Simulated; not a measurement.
Consider the following.

```xyz
2
Lattice="4.0532 0.0000 0.0000 0.0000 4.0532 0.0000 0.0000 0.0000 4.0735" Properties=species:S:1:pos:R:3 pbc="T T T"
Tl     0.0000     0.0000     0.0000
Br     2.0266     2.0266     2.0367
```

No spin polarisation.

Computed with Kohn–Sham DFT with the PBE functional, run with PAW and 420 eV plane waves, spin-orbit coupling left out. k-mesh 8×8×8 (Γ-centred); smearing 0.05 eV (Fermi–Dirac).

Task: Estimate the hole mass.

Result: 0.32 mₑ along k, 0.52 mₑ across (at X).

Task: What gap character does the calculation give?

Result: Indirect, Z → X.

Task: Predict the stress (xx, yy, zz, yz, xz, xy; compression positive).

Result: (-0.06, -0.06, -0.18, 0.00, 0.00, 0.00) GPa.

With Tl present, leaving out spin-orbit coupling can change the band edges. The cells carry an imposed strain or load. Effective masses come from finite differences of ±0.01 Å⁻¹. Along k means along the line from Γ to the band edge. Whether these cells are dynamically stable was not tested. The cell was made from TlBr in the CsCl type structure (space group Pm-3m, No. 221) by this change: uniaxial strain ε_zz = +0.50 %.
